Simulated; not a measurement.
Results of PBEsol (PAW) for CsCl-type TbAg.

Settings: plane-wave cutoff 500 eV, 16×16×16 k mesh, Fermi–Dirac smearing 0.1 eV, spin-polarised start, scalar-relativistic PAW data made under PBE.

Cell (relaxed at this level):

```yaml
crystal:
  lattice:
    - [3.60137, 0.00000, 0.00000]
    - [0.00000, 3.60137, 0.00000]
    - [0.00000, 0.00000, 3.60137]
  atoms:
    - { symbol: Tb, position: [0.50000, 0.50000, 0.50000] }
    - { symbol: Ag, position: [0.00000, 0.00000, 0.00000] }
```

Q: Predict the magnetic moment (largest site, within a sphere).

A: 
* **magnetic moment (largest site, within a sphere)**: 5.83 μB

The run finds no gap.

Note: the magnetic order was assumed, not searched for or taken from measurement; the 4f shell is treated without U or exact exchange, so its levels and filling can be wrong.

Moments are spin moments.

Spin–orbit coupling is not included.

It cost around 5 core-minutes (rough) of CPU time.
